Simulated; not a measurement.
**A computed series for CdTe: element substitutions**

The parent structure is CdTe in the zinc blende structure (space group F-43m, No. 216; a = 6.6186 Å).

Each row replaces one element on all its sites; cell and atoms are relaxed.

The values are results of PBE, PAW, 420 eV (no spin-orbit coupling), earlier PAW set, not measurements.

| variant | density | shortest interatomic distance |
|---|---|---|
| base | 5.50 g/cm³ | 2.866 Å |
| Te → Pt | 8.86 g/cm³ | 2.655 Å |
| Te → I | 4.04 g/cm³ | 3.173 Å |
| Te → Co | 5.31 g/cm³ | 2.592 Å |
| Cd → Pd | 7.03 g/cm³ | 2.618 Å |

Other magnetic orders, which the real material may have, were not ruled out. Stability against distortions was not tested. As relaxed here, CdPt, CdI, CdCo and PdTe are hypothetical phases, not in the database extracts checked. Spin-polarised in the final run: CdCo; the other runs are not. An odd electron count without spin: CdI. PdTe has a high density of states at the Fermi level and may be magnetic at this level.
